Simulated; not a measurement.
**TiGe (model structure, started from the WC type, P-6m2, No. 187, 2 atoms in the cell): enthalpy of formation by level of theory**

No measured value is used here.

```tsv
level (code)	value (eV/atom)
PBE	-0.433
PBEsol	-0.511
PBE-D3(BJ)	-0.509
r²SCAN	-0.353
HSE06	-0.333
PBE0	-0.330
```

HSE06, PBE0: exact exchange on metals is sensitive to the k mesh and can open a false gap. HSE06, PBE0: the run warned that the count of filled bands differs between k points. Values are at the level's own relaxed cell; HSE06 at the r²SCAN cell; PBE0 at the r²SCAN cell. The relaxations ended in two different structures of the same symmetry: a tall cell under PBE (a = 2.97 Å, c = 4.27 Å), PBEsol and PBE-D3(BJ), and a flat one under r²SCAN (a = 3.94 Å, c = 2.79 Å). Differences between the first three rows and the last three therefore mix the change of structure with that of the functional; only rows within each set compare levels on like structures. The program's density-functional and Hartree–Fock values are scalar-relativistic unless marked +SOC, with PAW data made under PBE.

A model structure was made by putting elements into a prototype or built by hand; it is no filed structure, need not be a known phase, and can be a saddle point held by its symmetry.

The program is a code for electronic structure.
